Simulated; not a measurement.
# SnSe (Cmcm, No. 63, 4 atoms in the cell; start COD 9008296; cell measured at 825 K)

Level of theory: LDA (PAW).

Numerical settings: plane-wave cutoff 520 eV, 8×8×8 k mesh, Fermi–Dirac smearing 0.01 eV, scalar-relativistic PAW data made under PBE.

Cell (relaxed at this level):

```cif
data_Se4Sn4
_chemical_formula_sum 'Sn4 Se4'
_space_group_name_H-M_alt 'Cmcm'
_space_group_IT_number 63
_space_group_name_Hall '-C 2c 2'
_cell_length_a 4.17824
_cell_length_b 11.40573
_cell_length_c 4.15994
_cell_angle_alpha 90.000
_cell_angle_beta 90.000
_cell_angle_gamma 90.000
loop_
_atom_site_label
_atom_site_type_symbol
_atom_site_symmetry_multiplicity
_atom_site_Wyckoff_symbol
_atom_site_fract_x
_atom_site_fract_y
_atom_site_fract_z
_atom_site_occupancy
Sn1 Sn 4 c 0.00000 0.12198 0.75000 1
Se1 Se 4 c 0.00000 0.64107 0.25000 1
```
(The calculation used a cell of 4 atoms; values per cell refer to that cell.)

```yaml
band_gap: 0.11 eV (on the SCF k mesh)
"Γ–Γ gap": 4.05 eV
bulk_modulus: 45.7 GPa
```

Note: the relaxation could not lower the start's symmetry, so the cell can be a saddle point above a distorted one; the bulk modulus is −V dP/dV from two relaxed cells at ±2 % in volume.

Spin–orbit coupling is not included.

The computed numbers hold no vibrational or temperature effects.

The program is a first-principles code.
